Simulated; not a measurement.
# The (100) surface of silicon, c(4x2) alternately buckled dimers (bottom of the slab: monofluoride dimers)

The numbers are results of r2SCAN, at the PBE geometry (plane waves to 500 eV, PAW), not measurements.

Set-up: 36 atoms, 11.3 Å thick at the start with caps and adatoms (thin: gaps and levels are the slab's own); mesh 4x4x1; 0.025 eV smearing; dipole correction on; single point; on the structure that PBE left under its start's symmetry; no spin, no spin-orbit, no U. In PBE it is, or lies within 0.01 eV a 1x1 cell of, the lowest of the 4 structures of its composition computed so far; subsurface sites and larger cells were not tried.

```json
{
 "gap_of_the_slab_on_its_k_mesh": "0.42 eV",
 "highest_filled_level_below_the_top_vacuum_level": "5.31 eV",
 "cost": "very roughly 5 core-minutes"
}
```
